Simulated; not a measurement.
Functionals compared on a constructed model of the (111) surface of fcc Rh, a pseudomorphic layer of V in the host's stacking (bottom of the slab: a bare face, its two planes held), in the program (plane waves, PAW). The structure was relaxed with PBE; the other rows are single points on it. Cutoff 420 eV.

Set-up: 7 atoms, 13.7 Å thick at the start with caps and adatoms (thin: gaps and levels are the slab's own); mesh 16x16x1; 0.1 eV smearing; dipole correction on; 2 atoms held, the rest relaxed; held to the start's symmetry, so lower structures may exist; spin-polarised, ending with about 0.7 μB a cell; orders that need a larger cell were not tried, no spin-orbit, no U. In PBE it lies 0.05 eV a 1x1 cell over the lowest computed structure of the same composition (a pseudomorphic layer of V in the other hollow). These notes are the PBE run's.

```
functional  work function of the top face (eV)  magnetic moment of the cell (μB)           rough cost of the single point
----------  ----------------------------------  --------------------------------  ---------------------------------------
PBE                                       4.61                              0.70                                        –
RPBE                                       [?]                              0.81  about 2.1 core-minutes (a rough figure)
```

Task: Fill in the missing entries.

Result: 
- RPBE, work function of the top face (eV): 4.42

The program is an electronic-structure code.
